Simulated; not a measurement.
Consider the formation energy of V_Zn in Zn (hcp, P6₃/mmc). Reaction: 35 Zn (hcp) → cell A.

A: a supercell of 36 sites of Zn (hcp, P6₃/mmc) with one empty Zn site amid 12 Zn; spin state with PBE: run without spin.

The program with PAW potentials; structures come from PBE relaxations, nuclei static, no net charge. The program runs with its PAW set soft_1. Other levels take these structures. The lattices are those relaxed with PBE, so at other levels the solids can be strained, which adds to the spread. Larger cells are relaxed from a start prepared with the learned potential CHGNet, on a coarser mesh till forces fall under 0.03 eV/Å, which some starts already meet. A dispersion term (D3(BJ), or D4 for r2SCAN) was computed beside these levels and is taken off wherever the name lacks it. Space groups of crystals are read within 0.01 Å. Mesh and cell size may move defect energies by 0.1 eV or more. Cell A has symmetry P-6m2 within 0.02 Å and got no random move, so less symmetric positions, which may lie lower, weren't tried.

Measured vacancy formation enthalpy: 0.54 eV (as tabulated in arXiv:2112.11585). It comes from high temperatures and an isolated vacancy, so it sets the scale and ranks no level.

### Question
What do the levels (PBE, LDA, PBEsol, RPBE, r2SCAN) give beside the measured value?

### Answer
```
Method  computed (eV)  computed less measured
------  -------------  ----------------------
PBE              0.51                   -0.03
LDA              0.90                    0.36
PBEsol           0.82                    0.28
RPBE             0.36                   -0.18
r2SCAN           0.75                    0.21
```

The levels shown span 0.54 eV, from RPBE (0.36) to LDA (0.90).
